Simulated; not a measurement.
Base system: ZrSi₂ (space group Cmcm, No. 63; a = 3.689 Å, b = 14.858 Å, c = 3.667 Å). Axes: x, y, z lie along a, b, c of the conventional cell.

Structures relaxed with r2SCAN (PAW, without spin-orbit coupling).

Base:

Simulated powder pattern, Co Kα, λ = 1.79026 Å (kinematic, ideal powder, no thermal factors, no anomalous dispersion; the 8 strongest lines at most, above 2 %, up to 2θ = 90°):

| 2θ (°) | I/Imax (%) | hkl |
|---|---|---|
| 28.96 | 18 | (110) |
| 31.59 | 38 | (021) |
| 35.22 | 16 | (130) |
| 42.38 | 17 | (060) |
| 45.51 | 22 | (150) |
| 45.76 | 100 | (131) |
| 51.72 | 17 | (061) |
| 58.07 | 15 | (200) |

After one change:

Simulated powder pattern, Co Kα, λ = 1.79026 Å (kinematic, ideal powder, no thermal factors, no anomalous dispersion; the 8 strongest lines at most, above 2 %, up to 2θ = 90°):

```csv
2θ (°),I/Imax (%)
29.60,18
31.44,39
36.01,15
43.34,17
46.19,100
46.56,21
52.36,17
57.74,15
```

### Question
What was done to the base?
A. biaxial strain −2.12 %, plane normal [001], relaxed out of plane
B. strain tensor (xx, yy, zz, yz, xz, xy) = (−1.40, −1.16, −1.15, −0.27, −1.21, +0.27) %
C. strain tensor (xx, yy, zz, yz, xz, xy) = (−2.33, +0.22, +0.47, +1.33, +0.25, −1.39) %
D. uniaxial strain ε_zz = −4.50 %

### Answer
A, biaxial strain −2.12 %, plane normal [001], relaxed out of plane. Its volume per atom is 16.23 Å³ against 16.75 Å³, and its space group is Cmcm (No. 63).

Whether these cells are dynamically stable was not tested. The final runs are not spin-polarised.
